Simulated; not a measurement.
# A short convergence ladder for CdTe (R3m, 2 atoms in the cell)

```
CdTe
1.0
    0.00000     3.24972     3.24972
    3.24972     0.00000     3.24972
    3.24972     3.24972     0.00000
Cd Te
1 1
Cartesian
  0.02887   0.02887   0.02887
  1.62486   1.62486   1.62486
```

Base method: PBE (plane waves, PAW).

Base settings: basis.ecutwfc = 420 eV; kpoints.mp_grid.grid = 7 7 7; hamiltonian.xc = pbe; hamiltonian.pseudopotentials = {kind: paw} (the program's default PAW files); scf.occupations.method = fermi_dirac; scf.occupations.width = 0.05 eV.

**The width of Fermi-Dirac smearing**

The mesh stays at the base's, so the ladder's end is converged at best in this setting alone.

Only quantities that move along the ladder and can be compared are tabulated.

| scf.occupations.width | free energy less the last step's (meV/atom) | pressure (GPa) | largest difference of a force vector from the last step's (eV/Å) |
|---|---|---|---|
| 1 eV | -414.04 | 5.11 | 0.021 |
| 0.5 eV | -35.20 | 2.70 | 0.005 |
| 0.2 eV | -0.73 | 2.24 | 0.000 |
| 0.1 eV | -0.04 | 2.22 | 0.000 |
| 0.02 eV | 0.00 | 2.22 | 0.000 |

Widest scf.occupations.width that holds the free energy within 2 meV/atom of the last step, with all finer ones: 0.2 eV; the step before is off by 35 meV/atom.

Widest scf.occupations.width that holds the forces within 0.01 eV/Å of the last step, with all finer ones: 0.5 eV; the step before is off by 0.021 eV/Å.

Widest scf.occupations.width that holds the pressure within 1 GPa of the last step, with all finer ones: 0.5 eV; the step before is off by 2.9 GPa.

On the base run: the starting cell has typed, rounded lattice constants, without a prior relaxation at this level. Its lattice was rescaled by up to half a per cent. One atom was moved a little off its site on purpose. The program's pressure includes its estimate of the finite-basis (Pulay) stress.

Keys are those of the program.
